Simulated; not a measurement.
# Converging the k-point mesh at a smearing width of 0.02 eV: Ru (P-3m1, 2 atoms in the cell)

```xyz
2
Lattice="1.3509 -2.3399 0.0000 1.3509 2.3399 0.0000 0.0000 0.0000 4.2672" Properties=species:S:1:pos:R:3 pbc="T T T"
Ru     1.3509     0.7800     1.1168
Ru     1.3509    -0.7800     3.2004
```

Computed with PBE (plane waves, PAW).

Base settings: basis.ecutwfc = 30.9 Ry; kpoints.mp_grid.grid = 14 14 8; hamiltonian.xc = pbe; hamiltonian.pseudopotentials = {kind: paw} (the program's default PAW files); scf.occupations.method = fermi_dirac; scf.occupations.width = 0.0073 Ry.

In this ladder: scf.occupations.width = 0.0015 Ry.

Only quantities that move along the ladder and can be compared are tabulated.

The count of work is k-points × plane waves × bands × iterations; it is no time. 

The starting cell has typed, rounded lattice constants, without a prior relaxation at this level. Its lattice was rescaled by up to half a per cent. One atom was moved a little off its site on purpose. Spin polarisation is off. In the base run, with a pressure of about 7 GPa the cell is away from its equilibrium volume at this level. The program's pressure includes its estimate of the finite-basis (Pulay) stress.

Steps (kpoints.mp_grid.grid): 5 5 3; 6 6 3; 7 7 4; 9 9 5; 10 10 6; 13 13 7; 15 15 9; 18 18 10; 22 22 13; 27 27 15; 33 33 18.

What is the coarsest kpoints.mp_grid.grid that holds the pressure within 0.1 GPa of the last step, with all finer ones?

13 13 7, at 0.081 of the last step's count of work; the step before is off by 0.14 GPa.

What is the coarsest kpoints.mp_grid.grid that holds the free energy within 5 meV/atom of the last step, with all finer ones?

13 13 7, at 0.081 of the last step's count of work; the step before is off by 9.5 meV/atom.

| kpoints.mp_grid.grid | free energy less the last step's (meV/atom) | pressure (GPa) | largest difference of a force vector from the last step's (eV/Å) | count of work / last |
|---|---|---|---|---|
| 5 5 3 | -3.92 | 6.29 | 0.105 | 0.0066 |
| 6 6 3 | 39.27 | 7.91 | 0.006 | 0.0094 |
| 7 7 4 | 31.79 | 7.58 | 0.144 | 0.015 |
| 9 9 5 | -11.33 | 6.96 | 0.068 | 0.028 |
| 10 10 6 | 9.45 | 7.24 | 0.076 | 0.046 |
| 13 13 7 | 3.30 | 7.09 | 0.038 | 0.081 |
| 15 15 9 | -1.14 | 7.09 | 0.040 | 0.14 |
| 18 18 10 | 1.33 | 7.09 | 0.034 | 0.18 |
| 22 22 13 | -0.77 | 7.07 | 0.015 | 0.33 |
| 27 27 15 | 1.45 | 7.13 | 0.008 | 0.57 |
| 33 33 18 | 0.00 | 7.10 | 0.000 | 1.0 |

Keys are those of the program.
